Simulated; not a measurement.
# SrO with two functionals, Be on a Sr site

Take a 16-atom supercell of SrO in the rock salt structure (space group Fm-3m, No. 225; a = 5.195 Å) at its relaxed geometry as the base.

(Cell as relaxed with PBE.)

Levels (PAW): PBE (420 eV, scalar-relativistic without spin-orbit coupling); r2SCAN (500 eV, spin-orbit coupling left out).

Each level relaxes its own structure.

Perturbation: a neutral Be on a Sr site, atoms relaxed at fixed cell, starting from a slightly rattled geometry.

```json
[
 {"quantity": "pressure", "PBE": "-1.9 GPa", "r2SCAN": "…"},
 {"quantity": "shift of the substituted atom off its lattice site", "PBE": "1.26 Å", "r2SCAN": "…"}
]
```

What does r2SCAN give?


- pressure, r2SCAN: -2.4 GPa
- shift of the substituted atom off its lattice site, r2SCAN: 1.23 Å

PBE's pressure lies 0.57 GPa above r2SCAN's. Neither level is exact; r2SCAN is the comparison here, not a measurement.

The cell is small, so the values are those of an ordered compound at a high defect concentration; dilute-limit values will differ. Be on a Sr site is non-magnetic, as expected for closed-shell Be²⁺ in place of Sr²⁺.
